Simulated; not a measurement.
**Sensitivity of a calculation on LuIn₃ (Pm-3m, 4 atoms in the cell) to its settings**

```xyz
4
Lattice="4.5526 0.0000 0.0000 0.0000 4.5526 0.0000 0.0000 0.0000 4.5526" Properties=species:S:1:pos:R:3 pbc="T T T"
Lu     0.0000     0.0000     0.0000
In     0.0000     2.2763     2.2763
In     2.2763     0.0000     2.2763
In     2.2763     2.2763     0.0000
```

Base run A: PBEsol, default PAW files made with PBE, self-consistent single point.

Its settings: kpoints.mp_grid.grid = 6 6 6; hamiltonian.xc = pbesol; hamiltonian.pseudopotentials = {kind: paw} (the program's default PAW files); scf.occupations.method = fermi_dirac; scf.occupations.width = 0.01 Ry.

The starting cell comes from a database of published, mostly measured structures (it also holds non-ambient and calculated ones), without a prior relaxation at this level. The program's pressure includes its estimate of the finite-basis (Pulay) stress.

ΔF is the free energy per atom less that of run A. A dash stands where there is no value to compare (another energy zero or no entropy term, no result, no spin, no clean gap, or a mesh too coarse for one). Absolute energies have different zeros for different potentials, functionals, Hubbard and dispersion terms and are not compared across them.

Run A gave: pressure (GPa) -1.16; k-points 20.

Runs:
- B: scf.convergence.dr2_threshold: default (1e-07 eV) → 0.001 eV
- C: scf.occupations.method: fermi_dirac → gaussian; scf.occupations.width: 0.01 Ry → 0.0037 Ry
- D: kpoints.mp_grid.shift: default → 0.5 0.5 0.5
- E: hamiltonian.dispersion: default → d3bjatm [PBEsol-D3BJ-ATM]
- F: kpoints.mp_grid.grid: 6 6 6 → 12 12 12
- G: scf.mixing.preconditioner: default (the program chose Kerker) → ldos
- H: scf.mixing.algorithm: default (the program chose MSR1) → anderson; scf.mixing.ndim: default → 20
- I: scf.mixing.algorithm: default (the program chose MSR1) → broyden; scf.mixing.beta: default → 0.9

Problem. What does run E change against A?

Solution. The pressure goes from -1.16 to -3.74 GPa.

Problem. What does run C change against A?

Solution. The free energy rises by 11.4 meV/atom and the pressure goes from -1.16 to -1.34 GPa.

Problem. What does run F change against A?

Solution. The free energy rises by 9.4 meV/atom and the pressure hardly changes (-1.16 to -1.26 GPa).

```tsv
run	ΔF (meV/atom)	pressure (GPa)	k-points
A	0.00	-1.16	20
B	0.00	-1.16	20
C	11.4	-1.34	20
D	19.3	-1.21	10
E	–	-3.74	20
F	9.4	-1.26	84
G	0.00	-1.16	20
H	0.00	-1.16	20
I	0.00	-1.16	20
```

Keys are those of the program.
